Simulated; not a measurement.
The reference is La2O3 (space group P-3m1, No. 164).

```
CELL_PARAMETERS angstrom
      3.94038     0.00000     0.00000
     -1.97019     3.41247     0.00000
      0.00000     0.00000     6.18796
ATOMIC_POSITIONS crystal
  La 0.33333 0.66667 0.24738
  La 0.66667 0.33333 0.75262
  O  0.00000 0.00000 0.00000
  O  0.33333 0.66667 0.64529
  O  0.66667 0.33333 0.35471
```

Calculations: PBE, PAW, 420 eV (no spin-orbit coupling).

Base values:

| Item | Value |
|---|---|
| Gap character | indirect, L → M |
| Gap between the host's bands | 3.83 eV |

One thing is altered: 0.166 electrons added to each cell, a density of 2.0×10^21 cm⁻³, with a uniform compensating background at fixed cell and a 300 K Fermi–Dirac width.

**Question.** How does this affect the Fermi level from band edge?

**Answer.** The Fermi level relative to the doped band's edge (positive inside the band; to 0.05 eV) amounts to +0.10 eV.

**Question.** What does the calculation give for the gap between the host's bands after the change?

**Answer.** The gap between the host's bands stays 3.83 eV.

Carriers are added with a uniform compensating background; total energy and stress of such cells depend on the potential's zero and are not compared; many-body gap narrowing is missing at this level. Whether these cells are dynamically stable was not tested.
